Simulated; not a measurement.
H on the 1x1 (10-10) surface of wurtzite AlN (cut with top plane Al + N), one in a 1x1 cell, energies for each (15.7 Å²). Energies are against ½ H2(g), without zero-point or thermal terms; each row is named by its start (#2, #3: further inequivalent places of a kind). No converged result for: 1 more start.

Host crystal: wurtzite AlN, with a band gap (PBE, scalar-relativistic without spin-orbit coupling).

Computed with PBE (plane waves to 420 eV, PAW).

Slab: 17 atoms, 8.9 Å thick at the start under the adsorbate (thin: gaps and levels are the slab's own); k 6x4x1, smearing 0.01 eV, dipole-corrected; 8 atoms held, the rest relaxed; each run with such symmetry as its start has; spin-polarised, no spin-orbit, no U, no dispersion correction.

A negative adsorption energy means that the adsorbate is more stable on the surface than in its reference. Starts that drift may end in the same place. Heights count from the host atoms within 0.3 Å of the top one. Moments of ungapped slabs depend on the mesh.

```tsv
starting site	E_ads (eV)	height (Å)	nearest host atom (Å)	bonded to	change of the vacuum step (eV)	lateral drift (Å)	moment (μB)
top Al	1.04	1.69	Al 1.61	Al	1.60	0.6	1.0
top Al #2 (weakly held, kept on a mirror plane by symmetry)	1.75	1.41	Al 2.04	none within bonding distance	0.76	2.5	1.0
hollow Al-Al-N-N	1.04	1.69	Al 1.61	Al	1.60	1.9	1.0
hollow beside Al	-0.07	0.91	N 1.03	N	0.57	1.2	0.9
bridge Al-Al-Al-N (span 3.1 Å) (weakly held, kept on a mirror plane by symmetry)	1.75	1.41	Al 2.04	none within bonding distance	0.75	1.0	1.0
```
